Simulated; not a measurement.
# Ge, pressure series

Consider Ge in the diamond structure (space group Fd-3m, No. 227).

```
Ge
1.0
    0.00000     2.85003     2.85003
    2.85003     0.00000     2.85003
    2.85003     2.85003     0.00000
Ge
2
Direct
  0.50000   0.50000   0.50000
  0.75000   0.75000   0.75000
```

Cell and atoms are relaxed at each pressure.

Computed with PBE-D3(BJ), no SOC.

Q: At this level, only one of these has a band gap. Which?
A) P = 0.3 GPa
B) P = −1 GPa
C) P = 10 GPa

A: C, P = 10 GPa. Computed: P = 10 GPa: 0.42 eV; P = 0.3 GPa: zero; P = −1 GPa: zero

Relaxations keep the symmetry of their start, so a distortion to a lower symmetry or another phase is not found. The base started in C2/m and relaxed to Fd-3m at this level. The zero gaps are a failure of PBE, which underestimates gaps: real germanium is a semiconductor at ambient pressure.
